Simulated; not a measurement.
The starting structures come from a database of crystals and need not be the phases stable at ambient conditions.

By LDA and PBEsol, the system below comes out a metal.

Consider the following.

```
Cu
1.0
    4.11257     0.00000     0.00000
    0.00000     4.38919     0.00000
    0.00000     2.19459     1.26705
Cu
2
Cartesian
  3.08443   2.92613   0.00000
  1.02814   1.46306   0.00000
```

Space group of this cell: P6_3/mmc, hcp (Mg type). The cell is taken as given; by PBEsol its mean pressure is -1.6 GPa.

The current runs along the normal of the first two printed vectors, the (110) plane. All runs by the program, plane waves and PAW, without spin-orbit coupling; the base is PBEsol.

| run | mean pressure (GPa) | G/A, both spins (10¹⁵ S/m²) |
|---|---|---|
| base | -1.6 | 1.18 |
| all lengths scaled by 0.98 | 9.6 | ? |
| all lengths scaled by 1.02 | -9.7 | ? |
| lda in place of pbesol | -8.1 | 1.19 |
| lengths across the current scaled by 0.98, ions clamped | 5.6 | 1.18 |
| lengths along the current scaled by 1.03, ions clamped | -5.8 | ? |

Problem. Complete the blanks.

Solution. 
- all lengths scaled by 0.98, G/A, both spins (10¹⁵ S/m²): 1.22
- all lengths scaled by 1.02, G/A, both spins (10¹⁵ S/m²): 1.15
- lengths along the current scaled by 1.03, ions clamped, G/A, both spins (10¹⁵ S/m²): 1.11
